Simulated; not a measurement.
# S on the 1x1 (01-12) surface of corundum (cut with top plane 2 O), one in a 1x1 cell, started at the site 'top O'

Host crystal: corundum, with a band gap (PBE, scalar-relativistic without spin-orbit coupling).

The numbers are results of PBE (plane waves to 420 eV, PAW), not measurements.

Set-up: 31 atoms, 9.1 Å thick at the start under the adsorbate (thin: gaps and levels are the slab's own); mesh 4x4x1; 0.01 eV smearing; dipole correction on; 14 atoms held, the rest relaxed; no symmetry held; spin-polarised, no spin-orbit, no U, no dispersion correction. The starting moment vanished. At the end it is bonded to Al + O. In PBE it is, or lies within 0.03 eV of, the lowest of the starts that converged.

- energy of the end state, in which the adsorbate paired with a surface O atom, against ⅛ S8(g) = 25.3 kcal/mol
- gap of the slab on its k-mesh = 2.53 eV
- highest filled level below the top vacuum level = 6.31 eV
- change of the step from the bottom to the top vacuum level, against the clean slab = 1.00 eV
- energy released by relaxation = 1.34 eV
- height of the binding atom over the mean of the host atoms within 0.3 Å of the top one = 1.469 Å
- magnetic moment of the cell = 0.00 μB
- largest move of a host atom = 0.33 Å
- caution = the clean host was not checked against rearrangement in a larger or rattled cell
- note = in the relaxation the adsorbate left its starting site by 1.3 Å
- cost = around 21 core-minutes (rough)

A negative adsorption energy means that the adsorbate is more stable on the surface than in its reference.
